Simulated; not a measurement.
## BAs: energy against strain

BAs (zinc blende, F-43m, 13.904 Å³/atom at rest) under an equal strain ε in the (111) plane with the normal axis free, as in a coherent film. PBE in a plane-wave DFT program (PAW, default set), 420 eV, 12×12×12 Γ-centred mesh, Fermi-Dirac smearing 0.05 eV; ions are relaxed within the symmetry of each cell.

Here s stands for strain and y for E less E0.

| strain (%) | E less E0 (meV/atom) |
|---|---|
| -1.25 | 4.94 |
| -0.83 | 2.16 |
| -0.42 | 0.56 |
| 0.00 | 0.00 |
| 0.42 | 0.54 |
| 0.83 | 2.07 |
| 1.25 | 4.63 |
| 2.50 | ? |

Q: Using a parabola, estimate the missing y at s = 2.50 from the other rows, showing the fit.

A: Least squares gives y = 0.007 - 0.0969·s + 3.0584·s². Residuals (row less fit): 0.033, -0.034, -0.027, -0.007, 0.034, 0.036, -0.035; standard error 0.041 (degrees of freedom: 4). Twice the quadratic coefficient over the volume, 2 × 3.0584 meV × 10⁴ × 0.1602 / 13.904 Å³, is twice the biaxial elastic modulus of this plane = 705 ± 6 GPa. At the withheld row, y = 0.007 - 0.0969 × 2.50 + 3.0584 × 2.50² = 18.880 meV/atom. The calculation gives 17.91 meV/atom, 0.970 meV/atom below the prediction (5.4 % of the range of y in the table). The row lies outside the fitted rows, so this is an extrapolation. From the scatter of the fitted rows alone, a prediction at this place has a standard error of 0.157 meV/atom, so the miss is 6.2 times that.

One order more, fitted to all 13 runs of the series, follows each within 0.01, so the miss is the next term of a smooth law. Rows are the converged runs of the series near zero and its far end; series whose fitted rows scatter by over a few per cent of the range, as at a crossing or softening among them, aren't shown in this form. Most that stay on the fit to the last digits aren't either.
